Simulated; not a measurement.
A structure of Al 3C slid on a slip plane off equilibrium:

```xyz
9
Lattice="2.8577 0.0000 0.0000 -1.4289 2.4749 0.0000 1.1431 0.0000 20.9999" Properties=species:S:1:pos:R:3 pbc="T T T"
Al     0.0000     0.0000     0.0000
Al     0.0000     1.6499     2.3333
Al     0.0000     3.2998     4.6666
Al     0.0000     0.0000     7.0000
Al     0.0000     1.6499     9.3333
Al     0.0000     3.2998    11.6666
Al     0.0000     0.0000    13.9999
Al     0.0000     1.6499    16.3333
Al     0.0000     3.2998    18.6666
```

Method: PBE (plane waves to 420 eV, PAW). No spin–orbit coupling. Its k-point mesh 27×27×5, Fermi–Dirac width 0.1 eV.

**Question.** What forces act on the atoms (eV/Å, in the order given)?

**Answer.** 
```tsv
atom	Fx	Fy	Fz
Al1	-0.161	-0.442	0.836
Al2	-0.008	0.034	0.006
Al3	0.006	0.001	-0.005
Al4	-0.001	-0.004	0.001
Al5	0.000	0.000	0.000
Al6	0.001	0.004	-0.001
Al7	-0.006	-0.001	0.005
Al8	0.008	-0.034	-0.006
Al9	0.161	0.442	-0.836
```
